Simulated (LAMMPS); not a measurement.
Symmetric tilt boundaries about [1-10] in Ni (fcc) at 0 K, each the lowest of many starting structures.

Method: classical force field (static), pair style eam/alloy, file CuNi.eam.alloy; code LAMMPS.

```csv
rotation (°),energy,Σ,excess volume,plane
16.1,0.979 J/m²,51,0.24 Å,(1 1 10)
20.1,0.985 J/m²,33,0.20 Å,(118)
22.8,1.03 J/m²,51,0.26 Å,(117)
26.5,1.01 J/m²,19,0.25 Å,(116)
38.9,0.899 J/m²,9,0.13 Å,(114)
50.5,0.459 J/m²,11,0.17 Å,(113)
55.9,0.733 J/m²,41,0.11 Å,(338)
61,0.867 J/m²,97,0.12 Å,(5 5 12)
70.5,0.855 J/m²,3,0.18 Å,(112)
83,0.946 J/m²,57,0.15 Å,(558)
86.6,0.894 J/m²,17,0.18 Å,(223)
89.4,0.915 J/m²,99,0.17 Å,(7 7 10)
99.4,0.728 J/m²,43,0.14 Å,(556)
109,0.067 J/m²,3,-0.01 Å,(111)
118,0.616 J/m²,67,0.17 Å,(776)
121,0.754 J/m²,33,0.19 Å,(554)
130,0.964 J/m²,11,0.23 Å,(332)
141,1.03 J/m²,9,0.25 Å,(221)
145,1.11 J/m²,89,0.28 Å,(994)
148,1.12 J/m²,27,0.24 Å,(552)
153,1.11 J/m²,19,0.24 Å,(331)
157,1.15 J/m²,51,0.31 Å,(772)
164,0.998 J/m²,51,0.27 Å,(551)
```

Caution (rows 20.1; 26.5; 121; 148): fewer than three starts came within 2% of the lowest energy, so a lower structure may have been missed.
